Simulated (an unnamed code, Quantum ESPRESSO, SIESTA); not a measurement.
**Code comparison for ZrN (Fm-3m, 2 atoms in the cell)**

Relaxation of cell and atoms.

```xyz
2
Lattice="0.0000 2.3399 2.3399 2.3399 0.0000 2.3399 2.3399 2.3399 0.0000" Properties=species:S:1:pos:R:3 pbc="T T T"
Zr     2.3399     2.3399     2.3399
N      0.0000     0.0000     0.0000
```

Shared settings, as the unnamed code writes them: kpoints.mp_grid.grid = 8 8 8; scf.occupations.method = fermi_dirac; scf.occupations.width = 0.05 eV. Potentials and cutoffs stand in the table.

```
code                                                                                                                                model  final volume (Å³/atom)       cutoff
----------------  -----------------------------------------------------------------------------------------------------------------------  ----------------------  -----------
SIESTA            GGA PBE, numerical atomic orbitals DZP, PseudoDojo PBE standard norm-conserving potentials (rewritten from UPF to PSML)                   12.32  grid 350 Ry
Quantum ESPRESSO                                                          PBE, PseudoDojo standard norm-conserving (PBE) pseudopotentials                   12.15        85 Ry
unnamed                                                                                                            PBE, default PAW files                   12.14      default
```

The spread over the programs that give each value: final volume within 0.18 Å³/atom.

SIESTA uses small atom-centred bases, whose incompleteness enters pressures, forces and empty levels differently from a plane-wave cutoff. The programs treat the finite-basis stress differently while the cell relaxes: the unnamed code adds an estimate of it.

The starting cell comes from a database of computed structures (which also holds hypothetical and non-ambient phases and stackings), without a prior relaxation at this level. Its lattice was rescaled by a random factor within 2.5 % of one.

Left out of this page: GPAW (not drawn, or without a comparable value).

Keys are those of the unnamed code.
